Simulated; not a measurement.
The reference is CdS in the zinc blende structure (space group F-43m, No. 216; a = 5.927 Å).

Computed with plane-wave PAW DFT at the PBE level (unnamed code 420 eV), scalar-relativistic without spin-orbit coupling, earlier PAW set.

Modification: every S is replaced by Se; the structure is relaxed again.

Measured band gap: CdS 2.48 eV (0 K or low temperature; as listed in arXiv:1206.3780); CdSe 1.77 eV (0 K or low temperature; as listed in arXiv:1206.3780).

Measured lattice parameter a: CdS 5.832 Å (room temperature; as listed in arXiv:1206.3780); CdSe 6.077 Å (room temperature; as listed in arXiv:1206.3780).

Problem. How well does PBE reproduce the measured shift?

Solution. With PBE the band gap moves by -0.55 eV (1.04 → 0.49) against -0.71 eV measured; the lattice parameter a moves by +0.269 Å (5.927 → 6.196) against +0.245 Å measured.

Whether these cells are dynamically stable was not tested.
